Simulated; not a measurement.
Starting structure for HF on the (110) surface of silicon (H on every dangling bond; a constructed slab, bottom: 2 Si), one in a cell of 42 Å², started at the site 'hollow H-H-H #2'.

```xyz
34
Lattice="7.7357 0.0000 0.0000 0.0000 5.4700 0.0000 0.0000 0.0000 31.5000" Properties=species:S:1:pos:R:3 pbc="T T T"
Si     1.9680     2.7230    10.9404
Si     5.8359     2.7230    10.9404
Si     0.0340     1.3830    10.9401
Si     3.9019     1.3830    10.9401
Si     0.0370     0.0007    12.8532
Si     3.9049     0.0007    12.8532
Si     1.9709     4.1051    12.8537
Si     5.8388     4.1051    12.8537
Si     1.9727     2.7362    14.7843
Si     5.8405     2.7362    14.7843
Si     0.0387     1.3697    14.7839
Si     3.9066     1.3697    14.7839
Si     0.0387     0.0012    16.7157
Si     3.9066     0.0012    16.7157
Si     1.9727     4.1047    16.7162
Si     5.8406     4.1047    16.7162
Si     1.9709     2.7357    18.6468
Si     5.8388     2.7357    18.6468
Si     0.0370     1.3701    18.6463
Si     3.9048     1.3701    18.6463
Si     0.0341    -0.0120    20.5596
Si     3.9020    -0.0120    20.5596
Si     1.9680     4.1180    20.5599
Si     5.8359     4.1180    20.5599
H      1.9693     3.5883     9.7119
H      5.8372     3.5883     9.7119
H      0.0350     0.5183     9.7111
H      3.9029     0.5183     9.7111
H      0.0354     0.8533    21.7881
H      3.9032     0.8533    21.7881
H      1.9689     3.2533    21.7889
H      5.8368     3.2533    21.7889
F      0.0350     4.1792    23.2689
H      0.9350     4.1792    23.0689
```

Level of theory: PBE with D3(BJ) dispersion (plane waves to 420 eV, PAW).

Slab: 34 atoms, 12.1 Å thick at the start with caps and adatoms under the adsorbate (thin: gaps and levels are the slab's own); k 3x4x1, smearing 0.01 eV, dipole-corrected; 16 atoms held, the rest relaxed; no symmetry held; no spin, no spin-orbit, no U. Held atoms (counted from 1): 1, 2, 3, 4, 5, 6, 7, 8, 9, 10, 11, 12, 25, 26, 27, 28.

Question: Which atoms move most when this structure relaxes, how far, and what energy is gained?

Answer: the energy falls by 0.14 eV. At the end no host atom lies within bonding distance. In D3-corrected PBE it is, or lies within 0.03 eV of, the lowest of the starts that converged. Moves over a fifth of the largest (Å, atoms counted from 1):

| atom | Δx | Δy | Δz |
|---|---|---|---|
| F33 | 0.16 | -0.95 | 0.20 |
| H34 | -0.02 | -0.94 | -0.20 |

Path of the relaxation:

| step | E − E_final (eV) | largest force component (eV/Å) |
|---|---|---|
| 1 | 0.140 | 0.864 |
| 4 | 0.033 | 0.922 |
| 7 | 0.009 | 0.109 |
| 12 | 0.002 | 0.038 |
| 14 | 0.001 | 0.094 |
| 17 | 0.001 | 0.047 |
| 21 | 0.000 | 0.035 |
| 25 | 0.000 | 0.006 |
